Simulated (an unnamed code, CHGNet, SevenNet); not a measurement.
# How the lattice constant a of SnSe (Fm-3m, No. 225; start mp-2693; another space group than a measured phase of this formula) moves with the method

No measured value is used here.

```csv
level (code),value (Å)
CHGNet-r²SCAN (CHGNet),…
SevenNet-0 (SevenNet),6.059
SevenNet-l3i5 (SevenNet),6.061
LDA (unnamed code),5.897
PBE (unnamed code),6.061
```

Q: Fill in the missing entries.

A: 
- CHGNet-r²SCAN (CHGNet), value (Å): 6.026

CHGNet-r²SCAN, SevenNet-0, SevenNet-l3i5, LDA, PBE: the relaxation could not lower the start's symmetry, so the cell can be a saddle point above a distorted one. The unnamed code's density-functional and Hartree–Fock values are scalar-relativistic unless marked +SOC, with PAW data made under PBE.

Machine-learned potentials (CHGNet-r²SCAN, SevenNet-0, SevenNet-l3i5) are trained on DFT data, which may include these solids.

A start named mp-… is a Materials Project structure, which can be a computed phase never made.

The unnamed code is an electronic-structure program.
